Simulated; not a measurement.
Defect migration in AlRu (Pm-3m): Al vacancy, neutral cell. Level of theory: PBE, PAW (plane waves to 420 eV).

54-site cell at the relaxed PBE lattice, a 2×2×2 k-point mesh shifted by half a step, smearing 0.10 eV, spin-restricted, no finite-size correction. No zero-point or tunnelling terms. Forms of the defect that were not tried may lie lower. The start lies 0.70 eV above the lowest site run (PBE).

Barriers: single points on a 3×3×3 k-point mesh shifted by half a step at the bands' geometries (they differ from the bands' own by up to 0.16 eV, and are uncertain by about as much).

The step: a nearby Al atom hops onto the vacant site. Atoms about the jump, Cartesian Å from the middle of the jump, before and after:

```
atom     x0     y0     z0     x1     y1     z1
----  -----  -----  -----  -----  -----  -----
Al1    1.51   0.00   0.00  -1.51   0.00   0.00
Ru2   -0.03  -1.47  -1.47   0.03  -1.47  -1.47
Ru3   -0.03   1.47  -1.47   0.03   1.47  -1.47
Ru4   -0.03  -1.47   1.47   0.03  -1.47   1.47
Ru5   -0.03   1.47   1.47   0.03   1.47   1.47
```

Task: Where do these atoms stand at the saddle point, and how high is it?

Result: 
| atom | x | y | z |
|---|---|---|---|
| Al1 | 0.00 | 0.01 | -0.01 |
| Ru2 | 0.00 | -1.65 | -1.67 |
| Ru3 | 0.00 | 1.67 | -1.67 |
| Ru4 | 0.00 | -1.65 | 1.66 |
| Ru5 | 0.00 | 1.67 | 1.66 |
It lies 2.17 eV above the start and 2.17 eV above the end. The saddle point's order was not checked, and it lies on a symmetry element of the cell, where a band can be held.
